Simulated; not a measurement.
A computed series for PbO2: pressure series

Consider PbO2 (space group Pbcn, No. 60; a = 5.064 Å, b = 5.935 Å, c = 5.480 Å).

Cell and atoms are relaxed at each pressure.

The values are results of DFT with PBEsol, PAW potentials and a 420 eV plane-wave cutoff, without spin-orbit coupling, not measurements.

Notes on the quantities. enthalpy: H = E + PV relative to the base's energy.

| variant | enthalpy | shortest interatomic distance |
|---|---|---|
| base | – | 2.144 Å |
| pressure −2 GPa | -0.17 eV/atom | 2.158 Å |
| pressure −1 GPa | -0.09 eV/atom | 2.151 Å |
| pressure 0.3 GPa | +0.03 eV/atom | 2.143 Å |
| pressure 0.7 GPa | +0.06 eV/atom | 2.140 Å |
| pressure 1.5 GPa | +0.13 eV/atom | 2.135 Å |
| pressure 3 GPa | +0.25 eV/atom | 2.127 Å |
| pressure 5 GPa | +0.42 eV/atom | [?] |
| pressure 7.5 GPa | +0.62 eV/atom | 2.108 Å |

Q: What belongs in the blanks?

A: 
- pressure 5 GPa, shortest interatomic distance: 2.117 Å

Load acts through the strain it causes; cell and atoms are relaxed under it. Whether these cells are dynamically stable was not tested. Competing high-pressure phases were not computed. All final runs are without spin polarisation.
